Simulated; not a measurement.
Abridged output:

```
Relaxation: its limit of steps is 50 (relax.max_steps)
Pseudopotential: Mo, paw, valence charge 14
Crystal: 1 atoms, lattice volume = 14.916 Å³
Basis set: ecut = 420 eV, 305 PW (Γ), exchange–correlation on 36×36×40 points (8 copies of the dense FFT grid, shifted against one another)
Bands: 11, of which v1, the nominal top of the filled ones, is band 7 counted from 1 (6 counted from 0)
Symmetry: 8 space group operations
k-points: 3375 of 24389
Functional: x = pbe(κ = 0.804, μ = 0.2195149727645171), c = pbe(β = 0.06672455060314922)
SCF iter   1: F=—  HF=-4956.559716 eV  |F-HF|=—  |Δ(HF+E_count)|=         —  Δρ=1.05e-1  dr2=1.59e0  ethr=3.10e-3  ⟨swp⟩=5.0  Hψ=206673  notcnv=0
SCF iter   2: F=—  HF=-4956.001718 eV  |F-HF|=—  |Δ(HF+E_count)|=   5.58e-1  Δρ=3.25e-2  dr2=5.52e-2  ethr=3.10e-3  ⟨swp⟩=2.1  Hψ=97356  notcnv=0  defer=31
SCF 1 converged in 6 iterations: F = -4955.996139 eV  dr2 = 9.19e-8
relax step   1: F+E_penalty+E_count = -4955.99613865 eV  Δ(F+E_penalty+E_count) = +0.000e0 eV  max|allowed force component| = 0.000e0 eV/Å  Δτ_max = 0.0000 Å  P = +17.296 GPa  Ω = 14.916 Å³  fix = [a, b, gamma]  reactions: a +22.461, b +22.461 GPa; gamma -9.452 GPa/rad  (6 SCF iters, dr2 threshold 1.00e-7 eV, accepted)
[... steps on the carried basis left out ...]
relax step   4: F+E_penalty+E_count = -4956.00113298 eV  Δ(F+E_penalty+E_count) = -2.218e-5 eV  max|allowed force component| = 0.000e0 eV/Å  Δτ_max = 0.0000 Å  P = +12.653 GPa  Ω = 15.154 Å³  energy of the carried Pulay correction = -7.242e-5 eV  fix = [a, b, gamma]  reactions: a +18.982, b +18.982 GPa; gamma -8.575 GPa/rad  (3 SCF iters, dr2 threshold 1.00e-7 eV, accepted)
Crystal: 1 atoms, lattice volume = 15.154 Å³
SCF iter   1: F=—  HF=-4956.001201 eV  |F-HF|=—  |Δ(HF+E_count)|=         —  Δρ=1.29e-4  dr2=9.74e-8  ethr=1.29e-8  ⟨swp⟩=3.3  Hψ=328523  notcnv=0
SCF iter   2: F=—  HF=-4956.001202 eV  |F-HF|=—  |Δ(HF+E_count)|=   9.55e-7  Δρ=6.43e-5  dr2=2.22e-8  ethr=6.96e-10  ⟨swp⟩=1.0  Hψ=37213  notcnv=0
SCF 5 converged in 6 iterations: F = -4956.001203 eV  dr2 = 5.37e-15
SCF converged after 6 iterations
Free energy (F): -4956.001203 eV
Internal energy: -4955.979499 eV  (E = F + TS)
E sigma→0 (E₀):  -4955.990351 eV
Entropy (-TS):   -0.021704 eV (-21.704 meV/atom)
Fermi energy:    21.862848 eV
--- Forces (eV/Å), atoms counted from 1 ---
  atom   1  Mo    -0.00000000     0.00000000     0.00000000
--- Stress (GPa, compression-positive) ---
       18.393428       1.656147      -0.000000
        1.656147      19.564501       0.000000
       -0.000000       0.000000      -0.007801
  P = ⅓ Tr σ = 12.6500 GPa (126.500 kbar)
--- Relaxed structure (4 steps of the walk, 4 accepted, 1 SCFs on fresh bases) ---
  cell:  # Å, volume = 15.1538 Å³
    - [2.636089355615966, 5.6450236636642646e-12, -2.8945794105533893e-11]
    - [-0.8786964519, 2.485328878883065, 3.6938810611973015e-11]
    - [0.8786964518833813, 1.2426644394189568, 2.3130089522821393]
  atoms:
    - { symbol: Mo, position: [0.0, 0.0, 0.0] }
```

Q: What was computed, and what are the main results?

A: Mo, 1 atom in the cell, with PBE, no spin-orbit coupling, earlier PAW set. The last SCF converged to F = -4956.001203 eV, or -4956.0012 eV per atom, at a pressure of 12.65 GPa. The total energy compares only with runs of the same code, potentials and settings.

The cells carry an imposed strain or load. No phonon test of stability was made. All final runs are without spin polarisation. The cell was made from Mo in the bcc (W type) structure (space group Im-3m, No. 229) by this change: biaxial strain −3.71 %, plane normal [110], relaxed out of plane.

Keys are those of the program.
